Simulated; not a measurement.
We consider cubic perovskite CsCaF₃, described by PBEsol+SOC (PAW).

Run with plane-wave cutoff 520 eV, 8×8×8 k mesh, Fermi–Dirac smearing 0.01 eV, PAW data made under PBE.

Computed points:

```csv
V (Å³/atom),E − E_lowest (meV/atom),P (GPa)
17.058,12.20,3.82
17.421,5.20,2.39
17.784,1.25,1.12
18.147,0.00,0.00
18.510,1.17,-1.01
18.873,4.48,-1.90
19.236,9.70,-2.70
```

Q: Estimate the bulk modulus from the pressures at 17.784 and 18.510 Å³/atom, and compare it with a fit to all energies.

A: B = −V dP/dV. Between V = 17.784 and 18.510 Å³/atom, dP/dV = (-1.01 − (1.12))/(18.510 − 17.784) = -2.93 GPa per Å³/atom; at the midpoint 18.147 Å³/atom this gives B ≈ 53.2 GPa. The third-order Birch–Murnaghan fit gives V0 = 18.146 Å³/atom, B0 = 53.2 GPa, B′ = 4.8, which lies within 1 % of that estimate.

Measured, for comparison: bulk modulus 50.9 GPa (room temperature, not corrected to a static lattice; as tabulated in Vaitheeswaran et al. (2016), arXiv:1609.00541). Computed less measured: bulk modulus +4.5 % (against room or unstated temperature, where such soft solids are markedly softer). A static lattice is as a rule a little smaller and stiffer than an uncorrected measurement, which can account for part of this in the bulk modulus.

Note: the relaxation could not lower the start's symmetry, so the cell can be a saddle point above a distorted one.

The computed numbers hold no vibrational or temperature effects.
